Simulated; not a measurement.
BaMg₂P₂ (P-3m1, No. 164, 5 atoms in the cell; start mp-8278), treated with HSE06+SOC (PAW).

Settings: plane-wave cutoff 460 eV, 6×6×4 k mesh (along the axes of the cell as run), Fermi–Dirac smearing 0.01 eV, PAW data made under PBE.

Cell (relaxed with PBEsol):

Space group P-3m1 (No. 164); a = b = 4.342 Å, c = 7.501 Å, α = β = 90.00°, γ = 120.00°

```csv
atom,site,symmetry,x,y,z
Ba,1a,-3m.,0.0000,0.0000,0.0000
Mg,2d,3m.,0.6667,0.3333,0.3760
P,2d,3m.,0.3333,0.6667,0.2735
```

### Question
Predict the band gap, smallest direct gap on the k points sampled and direct gap at Γ.

### Answer

* **band gap**: 1.78 eV (on the SCF k mesh) (indirect)
* **smallest direct gap on the k points sampled**: 2.46 eV
* **direct gap at Γ**: 2.80 eV

Note: cell and atoms aren't relaxed at this level (largest force component 0.15 eV/Å, pressure 1.0 GPa).

Computed values are for the static lattice.

The result took very roughly 18 core-minutes.

A start named mp-… is a Materials Project structure, which need not be a measured phase.
